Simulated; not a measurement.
**Computed paths: Mg vacancy in MgF2 (Pnnm), charge state -2**

Consider Mg vacancy in MgF2 (Pnnm), charge state -2. The numbers are results of PBE, PAW (plane waves to 420 eV), not measurements.

The host's relaxed lattice is all but tetragonal (9.39 × 9.40 × 9.28 Å for 2×2×3 repeats), so this Pnnm cell is nearly the rutile structure. Cell of 72 host sites held at the relaxed PBE lattice; the Γ point alone; Fermi-Dirac width 0.01 eV, spin-restricted; finite-size errors left in. Static, classical nuclei. The charge state is imposed; whether it is stable for some Fermi level was not computed. Forms of the defect that were not tried may lie lower.

Barriers: single points on a 2×2×2 k-point mesh shifted by half a step at the bands' geometries.

```
Route                                                     Start site over the lowest site run (eV)  Hop (Å)  Forward barrier (eV)  Backward barrier (eV)                  Neighbours at the start             Neighbours at the saddle  Saddle order  Forward, on the band's own sampling (eV)
--------------------------------------------------------  ----------------------------------------  -------  --------------------  ---------------------  ---------------------------------------  -----------------------------------  ------------  ----------------------------------------
one Mg atom jumps into the vacancy from a nearby Mg site                                      0.00     2.94                  1.22                   1.22  2 F at 1.90, 2 F at 2.05, 2 F at 2.08 Å  2 F at 1.80, F at 1.93, F at 2.17 Å   first order                                      1.22
one Mg atom jumps into the vacancy from a nearby Mg site                                      0.00     3.59                  1.43                   1.43    F at 1.88, 3 F at 2.03, 2 F at 2.06 Å             F at 1.76, 2 F at 1.90 Å   first order                                      1.43
```

Paths come from nudged elastic bands with a climbing image. Of the routes that converged and passed our checks, the lowest saddle point lies 1.22 eV above the lowest of the sites run (one Mg atom jumps into the vacancy from a nearby Mg site); other sites, such as split forms, and other routes may lie lower. 
